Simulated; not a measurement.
Worked example: self-consistent single point of CsH (CsCl-type, the high-pressure phase, not the ambient rock salt; P4mm with Cs moved off its site, 2 atoms in the cell) in the unnamed code.

Method: LDA (PW92), default PAW files made with PBE (plane waves; the unnamed code).

The change in words: lattice scaled by 0.98; basis.ecutwfc: 30.9 Ry → 10.7 Ry. Reference geometry:
```xyz
2
Lattice="3.7993 0.0000 0.0000 0.0000 3.7993 0.0000 0.0000 0.0000 3.7993" Properties=species:S:1:pos:R:3 pbc="T T T"
Cs     0.0000     0.0000     0.0500
H      1.8997     1.8997     1.8997
```

Reference input (self-consistent single point, DFT, LDA (PW92), plane waves, default PAW files made with PBE): basis.ecutwfc = 30.9 Ry; kpoints.mp_grid.grid = 7 7 7; hamiltonian.xc = lda; hamiltonian.pseudopotentials = {kind: paw} (the program's default PAW files); scf.occupations.method = fixed. This run's input differs from it in these lines:

Unnamed-code input:
```diff
@@ -2,5 +2,5 @@
   lattice:
-    - [3.79931800, 0.00000000, 0.00000000]
-    - [0.00000000, 3.79931800, 0.00000000]
-    - [0.00000000, 0.00000000, 3.79931800]
+    - [3.72333200, 0.00000000, 0.00000000]
+    - [0.00000000, 3.72333200, 0.00000000]
+    - [0.00000000, 0.00000000, 3.72333200]
   atoms:
@@ -9,3 +9,3 @@
 basis:
-  ecutwfc: 30.9 Ry
+  ecutwfc: 10.7 Ry
 kpoints:
```

The program printed (abridged):

```
SCF iter   1: F=—  HF=-5519.850575 eV  |F-HF|=—  |Δ(HF+E_count)|=         —  Δρ=2.04e-2  dr2=1.25e-1  ethr=1.77e-3  ⟨swp⟩=4.7  Hψ=2129  notcnv=0  defer=30
all-band conjugate gradients solve this SCF's bands
preconditioner: auto → none
SCF iter   2: F=—  HF=-5519.812962 eV  |F-HF|=—  |Δ(HF+E_count)|=   3.76e-2  Δρ=7.77e-3  dr2=8.50e-3  ethr=1.25e-3  ⟨swp⟩=1.2  Hψ=687  notcnv=0  defer=26
SCF iter   3: F=—  HF=-5519.812615 eV  |F-HF|=—  |Δ(HF+E_count)|=   3.48e-4  Δρ=2.47e-3  dr2=6.86e-4  ethr=8.50e-5  ⟨swp⟩=1.0  Hψ=360  notcnv=0  defer=60
SCF iter   4: F=—  HF=-5519.812754 eV  |F-HF|=—  |Δ(HF+E_count)|=   1.40e-4  Δρ=2.06e-4  dr2=6.29e-6  ethr=6.86e-6  ⟨swp⟩=1.0  Hψ=360  notcnv=0  defer=14
SCF iter   5: F=—  HF=-5519.812756 eV  |F-HF|=—  |Δ(HF+E_count)|=   2.28e-6  Δρ=1.62e-5  dr2=8.06e-8  ethr=6.29e-8  ⟨swp⟩=1.0  Hψ=360  notcnv=0
SCF iter   6: F=-5519.812756 eV  HF=-5519.812756 eV  |F-HF|=1.72e-9  |Δ(HF+E_count)|=   1.80e-9  Δρ=1.59e-6  dr2=2.16e-9  ethr=8.06e-10  ⟨swp⟩=3.5  Hψ=1820  notcnv=0
SCF 1 converged in 6 iterations: F = -5519.812756 eV  dr2 = 2.16e-9
Free energy (F): -5519.812756 eV
Internal energy: -5519.812756 eV  (E = F + TS)
E sigma→0 (E₀):  -5519.812756 eV
Fermi energy:    4.549361 eV
--- Forces (eV/Å), atoms counted from 1 ---
  atom   1  Cs    -0.00000000     0.00000000    -0.02920089
  atom   2  H     -0.00000000     0.00000000     0.02831267
--- Stress (GPa, compression-positive) ---
       -0.692785       0.000000      -0.000000
        0.000000      -0.692785       0.000000
       -0.000000       0.000000      -0.689996
  P = ⅓ Tr σ = -0.6919 GPa (-6.919 kbar)
  The stress holds the Pulay correction. Without it, at fixed plane waves, as pw.x and ABINIT print it: P = -9.2876 GPa
```

The run converged in 6 iterations. Against the reference run the free energy rises by 551 meV/atom, the pressure goes from -1.79 to -0.69 GPa, the largest force goes from 0.016 to 0.029 eV/Å and the gap on the mesh goes from 2.795 to 2.899 eV.

The starting cell comes from a database of computed structures (which also holds hypothetical and non-ambient phases and stackings), without a prior relaxation at this level. Its lattice was rescaled by up to half a per cent. One atom was moved a little off its site on purpose. For this run, on top of that: lattice scaled by 0.98. The unnamed code's pressure includes its estimate of the finite-basis (Pulay) stress. Without the estimate this run gives -9.29 GPa. The cutoff lies below the one recommended for these files. The rise in energy is an error of this small basis, not an effect of the compression: the pressure is negative, so compression alone would lower the energy. The changes in pressure, force and gap mix both causes.
